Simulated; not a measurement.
For SrTiO3 (I4/mcm, No. 140, 10 atoms in the cell; start mp-4651), PBE-D3(BJ) (plane waves, PAW) gives:

```
Quantity                              Result
------------------------------  ------------
equilibrium lattice constant a       5.513 Å
c axis length                        7.848 Å
cohesive energy                 6.66 eV/atom
```

Task: What does r²SCAN+rVV10 (PAW) give for the same quantities?

Result: 
- lattice constant a: 5.503 Å (decreases by 0.2 %)
- lattice parameter c: 7.811 Å (drops by 0.5 %)
- cohesive energy: 6.61 eV/atom (shrinks by 0.05 eV/atom)

Changes are worked out from the printed values. Cohesive energies are taken against free atoms, with Ti set up as a quintet (4 μB) at both levels; the real Ti atom's ground state is a triplet.

Unless a cell is named, each level is at its own relaxed cell (PBE-D3(BJ) 11.93, r²SCAN+rVV10 11.83 Å³/atom).

Caveats: the relaxation could not lower the start's symmetry, so the cell can be a saddle point above a distorted one (PBE-D3(BJ), r²SCAN+rVV10). The program's density-functional and Hartree–Fock values are scalar-relativistic unless marked +SOC, with PAW data made under PBE.

A start named mp-… is a Materials Project structure, which need not be a measured phase.

The program is an electronic-structure code.
